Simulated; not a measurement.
The reference is C (space group R-3, No. 148; a = 6.3567 Å, c = 3.8730 Å (hexagonal axes); a hypothetical phase, not in the database extracts checked).

(Cell as relaxed with PBE.)

Levels (PAW): PBE (420 eV, no spin-orbit coupling); PBEsol (420 eV, no spin-orbit coupling).

Each level relaxes its own structure.

```tsv
base	PBE	PBEsol
volume per atom	5.65 Å³	5.54 Å³
lattice parameter a	6.357 Å	6.318 Å
band gap	3.43 eV	3.33 eV
```

Now apply this change: holes 1.0×10^22 cm⁻³, on a uniform background at fixed cell.

```tsv
quantity	PBE	PBEsol
shift of the gap caused by the change	-0.19 eV	…
Fermi level relative to the doped band's edge (positive inside the band; to 0.05 eV)	+1.15 eV	…
gap between the host's bands	3.25 eV	…
largest internal atomic displacement	0.014 Å	…
gap character	indirect, T → L	…
```

Task: Predict the PBEsol column.

Result: 
- shift of the gap caused by the change, PBEsol: -0.21 eV
- Fermi level relative to the doped band's edge (positive inside the band; to 0.05 eV), PBEsol: +1.20 eV
- gap between the host's bands, PBEsol: 3.12 eV
- largest internal atomic displacement, PBEsol: 0.013 Å
- gap character, PBEsol: indirect, T → L

PBE's shift of the gap caused by the change lies 0.02 eV above PBEsol's; PBE's Fermi level from band edge lies 0.05 eV below PBEsol's; PBE's gap between the host's bands lies 0.123 eV above PBEsol's; the two agree on the gap character. Neither level is exact; PBEsol is the comparison here, not a measurement.

Carriers are added with a uniform compensating background; total energy and stress of such cells depend on the potential's zero and are not compared; many-body gap narrowing is missing at this level. Whether these cells are dynamically stable was not tested.
